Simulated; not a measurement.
Input for tetragonal BaTiO3 (0 0 1) on germanium (0 0 1) (film strained to the substrate, started from cuts of the bulks and a machine-learned relaxation; metallic at this level, with no gap by band count; slabs Ge12 and Ba3Ti3O9, both stoichiometric):

Input:
```yaml
crystal:
  lattice:
    - [4.072935, 0.0, -0.002544519]
    - [0.0, 4.072935, -0.000762292]
    - [-0.698567163, -1.363387598, 31.588550859]
  atoms:
    - { symbol: Ge, position: [-0.013410669, 0.038209675, 0.094576072] }
    - { symbol: Ge, position: [0.478662026, -0.069931275, 0.051487051] }
    - { symbol: Ge, position: [0.515837959, 0.565319932, 0.18421152] }
    - { symbol: Ge, position: [0.006402424, 0.553644145, 0.139307566] }
    - { symbol: Ge, position: [0.046937295, 0.091622821, 0.274549786] }
    - { symbol: Ge, position: [0.538308756, 0.080014576, 0.229284179] }
    - { symbol: Ge, position: [0.562211109, 0.618241087, 0.365120181] }
    - { symbol: Ge, position: [0.054488579, 0.606404615, 0.319794952] }
    - { symbol: Ge, position: [0.073555694, 0.144832713, 0.455459987] }
    - { symbol: Ge, position: [0.566294246, 0.133033444, 0.410301242] }
    - { symbol: Ge, position: [0.566614806, 0.704015039, 0.544267365] }
    - { symbol: Ge, position: [0.059814363, 0.659804, 0.499719784] }
    - { symbol: Ba, position: [0.799719768, 0.991860094, 0.691059159] }
    - { symbol: Ti, position: [0.300487262, 0.483048837, 0.631452455] }
    - { symbol: O, position: [0.280526604, 0.472885519, 0.689987444] }
    - { symbol: O, position: [0.263687725, 0.926826378, 0.626411818] }
    - { symbol: O, position: [0.748876191, 0.442190674, 0.626845568] }
    - { symbol: Ba, position: [0.824424965, 0.040812464, 0.821099747] }
    - { symbol: Ti, position: [0.324041747, 0.52900025, 0.758536923] }
    - { symbol: O, position: [0.306467955, 0.521371321, 0.817844767] }
    - { symbol: O, position: [0.292878928, -0.01327021, 0.754876198] }
    - { symbol: O, position: [0.782868343, 0.496632556, 0.754906098] }
    - { symbol: Ba, position: [0.855108651, 0.096391454, 0.949702516] }
    - { symbol: Ti, position: [0.348403752, 0.57778164, 0.887079397] }
    - { symbol: O, position: [0.330093029, 0.56639675, 0.945039655] }
    - { symbol: O, position: [0.322282364, 0.039810685, 0.88402256] }
    - { symbol: O, position: [0.812914777, 0.550049503, 0.884050519] }
basis:
  ecutwfc: 420
  ecutrho_ratio: 4
  xc_grid: 2
kpoints:
  mp_grid: { grid: [6, 6, 1] }
hamiltonian:
  xc: pbe
  dispersion: none
  pseudopotentials: { kind: paw }
scf:
  n_extra_bands: 39
  occupations: { method: fermi_dirac, width: 0.05 }
output:
  forces: true
  stress: true
  eigenstates:
    kpoints:
      - [0, 0, 0]
      - [0.5, 0, 0]
      - [0, 0.5, 0]
      - [0.5, 0.5, 0]
    e_range: [-3.5, 3.5]
    localisation: true
relax:
  f_tol: 0.04
  max_steps: 70
  cell: { fix: [a, b, gamma], stress_tol: 0.3 }
```

Calculation: PBE (plane waves to 420 eV, PAW). No spin–orbit coupling; the runs are not spin-polarised. Its k-point mesh 6×6×1, Fermi–Dirac width 0.05 eV.

What does the end of the output print (band table and long remarks left out, numbers rounded to eight decimals)?


```
SCF converged after 10 iterations
Free energy (F): -82015.331811 eV
Harris-Foulkes:  -82015.331811 eV  (|F-HF|=3.77e-9)
Internal energy: -82015.288774 eV  (E = F + TS)
E sigma→0 (E₀):  -82015.310293 eV
Entropy (-TS):   -0.043037 eV (-1.594 meV/atom)
Fermi energy:    8.623191 eV
--- Per-component energies (eV) ---
  E_band       = -2560.088132
  E_kinetic    = 4226.481714
  E_local      = -44804.271360  (includes V_loc(G=0)·N_el)
  E_nonlocal   = 5623.608128
  E_hartree    = 19729.097291
  E_xc         = -2371.656732
  E_vxc        = -2400.093785  (∫ρ·V_xc dr)
  E_paw        = -44461.935752  (= ΣΔE_a)
  E_vpaw       = -4664.034542  (= ΣTr[D̂ρ^β])
  E_aug_tail   = 0.025944  (compensation charges beyond the density's cutoff)
  E_ewald      = -19956.638008
  E_smearing   = -0.043037  (= −TS)
  E_closure    = 0.000000  (closes the sum)
  Σ components = -82015.331811   (vs F -82015.331811, Δ=0.00e0)
--- Forces (eV/Å), atoms counted from 1 ---
  atom   1  Ge    -0.00065521     0.00898141    -0.01251822
  atom   2  Ge     0.00052557    -0.00341988     0.00211367
  atom   3  Ge    -0.00316515     0.00396492    -0.00276651
  atom   4  Ge     0.00284826    -0.00718040     0.00728532
  atom   5  Ge    -0.00223000     0.00112604     0.00157102
  atom   6  Ge     0.00117147    -0.00468806     0.00197051
  atom   7  Ge     0.00238864    -0.00255162     0.00339530
  atom   8  Ge    -0.00084196    -0.00271326    -0.00161100
  atom   9  Ge     0.00385557    -0.00168976    -0.00448182
  atom  10  Ge    -0.00512003     0.00063360    -0.00353941
  atom  11  Ge    -0.00028374     0.01019641    -0.01112186
  atom  12  Ge     0.00474118    -0.00307670    -0.00078221
  atom  13  Ba     0.00222697    -0.00460306    -0.01133166
  atom  14  Ti     0.00443320    -0.00464083     0.00059772
  atom  15  O      0.00156546     0.00388751     0.00898774
  atom  16  O     -0.00158561     0.00475211     0.00123898
  atom  17  O     -0.00778406    -0.00226355     0.01911771
  atom  18  Ba    -0.00172996     0.00121047    -0.00120454
  atom  19  Ti    -0.00523319    -0.01148622     0.00889825
  atom  20  O      0.00375186     0.00223405     0.00056767
  atom  21  O     -0.00091947     0.00682411    -0.00836509
  atom  22  O      0.00168557     0.00256447    -0.00750794
  atom  23  Ba    -0.00327299    -0.00135882     0.00625816
  atom  24  Ti     0.00589843     0.00849086    -0.02027171
  atom  25  O      0.00276313     0.00054126     0.01234954
  atom  26  O     -0.00237690    -0.00571329     0.00527172
  atom  27  O     -0.00264674    -0.00002888     0.00588605
  max |Σ_I F_I| component: 1.03e-5 eV/Å
--- Stress (GPa, compression-positive) ---
       -1.246858       0.151886      -0.012055
        0.151886      -1.581394       0.004487
       -0.012055       0.004487      -0.039974
  P = ⅓ Tr σ = -0.9561 GPa (-9.561 kbar)
--- Relaxed structure (17 steps of the walk, 16 accepted, 1 SCFs on fresh bases) ---
  F+E_penalty+E_count = -82015.33181105 eV   max|allowed force component| = 2.027e-2 eV/Å   (the final SCF, on the basis selected at the relaxed cell)
  cell:  # Å, volume = 513.2390 Å³
    - [4.07226082, 0.00079326, -0.07414269]
    - [0.00086398, 4.07191841, 0.09099355]
    - [-1.25440522, -0.65168033, 30.96001375]
  atoms:
    - { symbol: Ge, position: [-0.02906084, 0.02273867, 0.09656248] }
    - { symbol: Ge, position: [0.44924988, 0.03600900, 0.04878056] }
    - { symbol: Ge, position: [0.51436467, 0.52222594, 0.19043550] }
    - { symbol: Ge, position: [-0.00679453, 0.52281182, 0.14357008] }
    - { symbol: Ge, position: [0.05648518, 0.02043612, 0.28380489] }
    - { symbol: Ge, position: [0.53531474, 0.02186772, 0.23677274] }
    - { symbol: Ge, position: [0.59819156, 0.52304422, 0.37699178] }
    - { symbol: Ge, position: [0.07720835, 0.52004360, 0.33011119] }
    - { symbol: Ge, position: [0.14034647, -0.00215334, 0.47031118] }
    - { symbol: Ge, position: [0.61942175, 0.02286876, 0.42334292] }
    - { symbol: Ge, position: [0.67790189, 0.78166764, 0.55315900] }
    - { symbol: Ge, position: [0.16215411, 0.49518797, 0.51846769] }
    - { symbol: Ba, position: [0.74017817, 1.06229248, 0.68326579] }
    - { symbol: Ti, position: [0.20881268, 0.58170609, 0.62040129] }
    - { symbol: O, position: [0.23191234, 0.54043723, 0.67893056] }
    - { symbol: O, position: [0.20696586, 1.02431920, 0.61698025] }
    - { symbol: O, position: [0.70459500, 0.55843308, 0.61241371] }
    - { symbol: Ba, position: [0.81296720, 0.06749652, 0.81629252] }
    - { symbol: Ti, position: [0.29372955, 0.57966297, 0.75179060] }
    - { symbol: O, position: [0.29412747, 0.55094058, 0.81074416] }
    - { symbol: O, position: [0.26027012, 0.03618001, 0.74651325] }
    - { symbol: O, position: [0.75016742, 0.54820433, 0.74618022] }
    - { symbol: Ba, position: [0.88759883, 0.07631277, 0.94889789] }
    - { symbol: Ti, position: [0.35872882, 0.58106132, 0.88451005] }
    - { symbol: O, position: [0.35411794, 0.55365747, 0.94226817] }
    - { symbol: O, position: [0.32856349, 0.04606310, 0.87960457] }
    - { symbol: O, position: [0.82098052, 0.55348341, 0.87989149] }
```

Cost: roughly 70 core-minutes.
